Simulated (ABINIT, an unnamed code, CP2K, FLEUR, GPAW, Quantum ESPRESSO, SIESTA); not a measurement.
# Code comparison for BN (P6_3mc, 4 atoms in the cell)

Self-consistent single point.

```yaml
crystal:
  lattice:
    - [2.51640, 0.00000, 0.00000]
    - [-1.25820, 2.17926, 0.00000]
    - [0.00000, 0.00000, 4.16472]
  atoms:
    - { symbol: B, position: [0.66667, 0.33333, 0.99972] }
    - { symbol: B, position: [0.33333, 0.66667, 0.49972] }
    - { symbol: N, position: [0.66667, 0.33333, 0.62528] }
    - { symbol: N, position: [0.33333, 0.66667, 0.12528] }
```

All programs got the same cell, k-point mesh and kind of occupations (some realise fixed ones as a very narrow smearing) (in the unnamed code's words: kpoints.mp_grid.grid = 10 10 6; scf.occupations.method = fixed); potentials, basis and cutoffs are each program's usual ones.

```json
[
 {"code": "Quantum ESPRESSO", "model": "PBE, SSSP 1.1.2 efficiency (PBE) pseudopotentials", "pressure (GPa)": "16.68", "largest force (eV/Å)": "0.014", "k-points": "56", "cutoff": "45 Ry"},
 {"code": "FLEUR", "model": "PBE, all-electron FLAPW (FLEUR), scalar-relativistic valence", "pressure (GPa)": "–", "largest force (eV/Å)": "0.022", "k-points": "56", "cutoff": "Kmax 4.4 1/bohr"},
 {"code": "GPAW", "model": "PBE, GPAW PAW datasets PBE (gpaw-data 1.0.1)", "pressure (GPa)": "–", "largest force (eV/Å)": "0.020", "k-points": "56", "cutoff": "900 eV"},
 {"code": "SIESTA", "model": "GGA PBE, numerical atomic orbitals DZP, PseudoDojo PBE standard norm-conserving potentials (rewritten from UPF to PSML)", "pressure (GPa)": "18.94", "largest force (eV/Å)": "0.045", "k-points": "338", "cutoff": "grid 300 Ry"},
 {"code": "unnamed code", "model": "PBE, default PAW files", "pressure (GPa)": "16.78", "largest force (eV/Å)": "0.018", "k-points": "56", "cutoff": "default"},
 {"code": "CP2K", "model": "PBE, GPW, DZVP-MOLOPT-SR-GTH basis, GTH-PBE potentials (GTH_POTENTIALS)", "pressure (GPa)": "19.24", "largest force (eV/Å)": "–", "k-points": "304", "cutoff": "grid 400 Ry"},
 {"code": "ABINIT", "model": "PBE, norm-conserving pseudopotentials (PseudoDojo nc-sr-05 PBE standard)", "pressure (GPa)": "17.46", "largest force (eV/Å)": "0.019", "k-points": "56", "cutoff": "42 Ha"}
]
```

A dash marks a value that a program does not give, or that is left out as unsure.

The spread over the programs that give each value: pressure within 2.56 GPa; largest force within 0.031 eV/Å.

The starting cell comes from a database of computed structures (which also holds hypothetical and non-ambient phases and stackings), without a prior relaxation at this level. Its lattice was rescaled by a random factor within 2.5 % of one. On the unnamed code's run: In the base run, with a pressure of about 18 GPa the cell is away from its equilibrium volume at this level. A gap is left out here, as mesh or smearing make it unsure.

### Question
Why do the programs differ, and what cannot be compared?

### Answer
Differences of this kind can come from the potentials, where these differ, and from what each basis and cutoff leave unconverged. The zero of total energies and Fermi levels follows the potentials and each program's conventions, so they are not compared here. SIESTA and CP2K use small atom-centred bases, whose incompleteness enters pressures, forces and empty levels differently from a plane-wave cutoff. FLEUR treats all electrons, but the usual bases taken here (sphere radii, linearisation, local orbitals, empty states) were not tested for convergence, so the values are no reference for the others. The unnamed code's pressure is given at a fixed set of plane waves, as the other plane-wave codes print theirs; with its correction for the finite basis it is 17.87 GPa (the shift of 1.08 GPa shows how far the cutoff is from converged). The pressure of GPAW is left out: its cutoff lies under the one at which its stress was checked. The programs reduce the same mesh by symmetry to different extents, which changes the work and not the result. In the pressure, SIESTA (by 2.16) and CP2K (by 2.46) lie more than 1 GPa from the median of the plane-wave programs.

This mesh misses zone-boundary points where a band edge of such crystals can lie, so no gaps are given.

The unnamed code is a program for electronic structure.

Keys are those of the unnamed code.
